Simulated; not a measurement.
Base system: CoSi (space group P2_13, No. 198; a = 4.3857 Å; non-magnetic).

Computed with PBEsol, spin-orbit coupling left out.

One change was made to it. Results:

```json
[
 {"quantity": "shortest interatomic distance", "base": "2.297 Å", "after": "2.372 Å"},
 {"quantity": "band gap", "base": "zero", "after": "zero"}
]
```

Problem. What was done to the base?
(A) Co → V
(B) Co → Ga
(C) Si → C

Solution. A, Co → V. For comparison, the shortest interatomic distance in the other runs: Co → Ga gives 2.591 Å; Si → C gives 1.851 Å.

Stability against distortions was not tested. As relaxed here, VSi, GaSi and CoC are hypothetical phases, not in the database extracts checked. Starting moments died away, wholly or in part, for Co → V, the base and Si → C; another magnetic solution may exist. All final runs are without spin polarisation. The zero gap of CoSi is a property of the material, a known semimetal.
